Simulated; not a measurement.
Start from Te (space group P3_121, No. 152; a = 4.317 Å, c = 5.955 Å; made of chains).

All numbers come from PBEsol (plane waves to 420 eV, PAW, scalar-relativistic without spin-orbit coupling), earlier PAW set.

For the base:

c/a ratio: 1.380
Shortest interatomic distance: 2.908 Å
Gap character: nearly closed (0.008 eV, at H; real Te is a semiconductor, whose gap PBEsol underestimates)

It is then changed as follows: Se takes the place of Te on all its sites, then cell and atoms are relaxed.

Tabulated Pauling electronegativity and covalent radius: Te 2.10, 1.38 Å; Se 2.55, 1.20 Å.

**Question.** How does this affect the c/a ratio?

**Answer.** The c/a ratio shrinks by 0.112, from 1.380 to 1.268.

**Question.** What happens to the shortest interatomic distance?

**Answer.** The shortest interatomic distance decreases by 0.471 Å (2.908 Å → 2.437 Å).

**Question.** What does the calculation give for the gap character after the change?

**Answer.** The gap character changes from nearly closed at H to indirect, L–H (83 % along) → H.

With Te present, leaving out spin-orbit coupling can change the band edges. No phonon test of stability was made. No dispersion term is included in the PBEsol runs.

The program is a quantum-chemistry and plane-wave code.
